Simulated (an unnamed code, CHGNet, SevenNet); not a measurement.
**TaS2 (P6₃/mmc, No. 194, 6 atoms in the cell; start mp-1072086; hypothetical stacking of trigonal-prismatic layers, with S directly above S across the gap, not the measured 2H phase): lattice constant a by level of theory**

No measured value is used here.

```json
[
 {"level (code)": "CHGNet 0.3.0", "value (Å)": "3.338"},
 {"level (code)": "SevenNet-0", "value (Å)": "3.348"},
 {"level (code)": "SevenNet-l3i5", "value (Å)": "3.348"},
 {"level (code)": "LDA (unnamed code)", "value (Å)": "3.271"},
 {"level (code)": "PBE (unnamed code)", "value (Å)": "___"},
 {"level (code)": "PBEsol (unnamed code)", "value (Å)": "3.296"},
 {"level (code)": "PBE-D3(BJ) (unnamed code)", "value (Å)": "___"},
 {"level (code)": "PBE-D4 (unnamed code)", "value (Å)": "3.312"}
]
```

**Question.** Some entries are withheld; supply them.

**Answer.** 
- PBE (unnamed code), value (Å): 3.341
- PBE-D3(BJ) (unnamed code), value (Å): 3.302

Density-functional levels without +SOC have no spin–orbit coupling. CHGNet 0.3.0, SevenNet-0, SevenNet-l3i5: the cell has another shape than the first-principles one, perhaps another minimum in the same group. CHGNet 0.3.0, SevenNet-0, SevenNet-l3i5, LDA, PBE, PBEsol, PBE-D3(BJ), PBE-D4: the relaxation could not lower the start's symmetry, so the cell can be a saddle point above a distorted one. The unnamed code's density-functional and Hartree–Fock values are scalar-relativistic unless marked +SOC, with PAW data made under PBE.

Machine-learned potentials (CHGNet 0.3.0, SevenNet-0, SevenNet-l3i5) are trained on DFT data: a solid inside that data is no test of them.

A start named mp-… is a Materials Project structure, which need not be a measured phase.
